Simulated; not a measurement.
Starting structure for the (21-31) surface of hexagonal WC in its 1x1 cell (cut with top plane C + W, bottom plane C + W), outermost plane spacing 0.15 Å in the ideal cut.

```xyz
24
Lattice="4.0795 0.0000 0.0000 1.1530 5.6912 0.0000 0.0000 0.0000 26.5000" Properties=species:S:1:pos:R:3 pbc="T T T"
C      3.1928     5.3161     8.1878
W      2.0930     1.8264     8.3389
C      4.1328     1.4513     9.0945
W      4.1860     3.6528     9.2456
C      2.1463     3.2777    10.0011
W      2.1995     5.4792    10.1522
C      4.2393     5.1041    10.9078
W      3.1395     1.6144    11.0589
C      1.0998     1.2393    11.8145
W      1.1530     3.4408    11.9656
C      3.1928     3.0657    12.7211
W      3.2460     5.2671    12.8722
C      1.2063     4.8921    13.6278
W      4.1860     1.4023    13.7789
C      2.1463     1.0273    14.5344
W      2.1995     3.2287    14.6855
C      4.2393     2.8537    15.4411
W      4.2925     5.0551    15.5922
C      2.2528     4.6800    16.3478
W      1.1530     1.1903    16.4989
C      3.1928     0.8153    17.2544
W      3.2460     3.0167    17.4055
C      1.2063     2.6416    18.1611
W      1.2596     4.8431    18.3122
```

Level of theory: PBE (plane waves to 420 eV, PAW).

Set-up: 24 atoms, C12W12, 10.1 Å thick at the start (thin: gaps and levels are the slab's own); mesh 10x7x1; 0.1 eV smearing; dipole correction on; all atoms relaxed; no symmetry held; no spin, no spin-orbit, no U.

Which atoms move most when this structure relaxes, how far, and what energy is gained?

the energy falls by 1.46 eV. Moves over a fifth of the largest (Å, atoms counted from 1):

```
atom     Δx     Δy     Δz
----  -----  -----  -----
C1     0.23   0.02   0.13
W2     0.03  -0.23   0.10
C23   -0.01   0.14  -0.15
W24   -0.12  -0.07  -0.15
C3     0.03   0.09   0.02
```

Path of the relaxation:

| step | E − E_final (eV) | largest force component (eV/Å) |
|---|---|---|
| 1 | 1.457 | 2.817 |
| 2 | 0.243 | 1.312 |
| 3 | 0.046 | 0.432 |
| 4 | 0.009 | 0.197 |
| 6 | 0.001 | 0.045 |
| 7 | 0.000 | 0.030 |
| 8 | 0.000 | 0.006 |
